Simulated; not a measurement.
AlP under load (space group F-43m, the zincblende structure, kept here although AlP turns to a metallic NiAs-type phase around such pressures), PBEsol, rigid bands. Condition of this run: hydrostatic pressure 15 GPa (the target of the relaxation). Band gap 1.17 eV, N_c = 1.41e19 cm⁻³ and N_v = 1.10e20 cm⁻³ at 300 K, conductivity masses of 0.305 mₑ (electrons) and 0.569 mₑ (holes). Take k_BT = 0.02585 eV.

### Question
What built-in voltage has an abrupt junction with N_A = 1e16 and N_D = 1e17 cm⁻³, all dopants ionised?

### Answer
V_bi = E_g/e − (k_BT/e) ln(N_c N_v/(N_A N_D)) = 1.17 − 0.02585 × 14.25 = 0.80 V, for the computed gap.

### Question
Find the intrinsic carrier density and the intrinsic Fermi level.

### Answer
n_i = √(N_c N_v) exp(−E_g/2k_BT) = 3.94e19 × exp(−22.63) = 5.9e9 cm⁻³. The level lies (k_BT/2) ln(N_v/N_c) = 27 meV from mid-gap (positive towards the conduction band). Each 0.1 eV added to the gap lowers n_i by a factor of 6.9.

### Question
A film of it is 2 nm thick. Estimate the confinement energies in an infinite well.

### Answer
ħ²π²/(2m t²) = 0.376 eV·nm²/(m/mₑ × t²) gives 308 meV for electrons and 165 meV for holes, so the gap would widen to about 1.64 eV. Finite barriers and nonparabolic bands lower this, and with several valleys or bands the heaviest mass along the normal sets the lowest level, not this average.

Rigid bands with the computed gap, which PBEsol makes too small, so the real n_i of this structure would be far lower and V_bi higher; masses take one relaxation time for all states. Spin-orbit coupling is left out; where it splits the top of the valence band, N_v and the p-type Seebeck coefficient come out somewhat high without it.
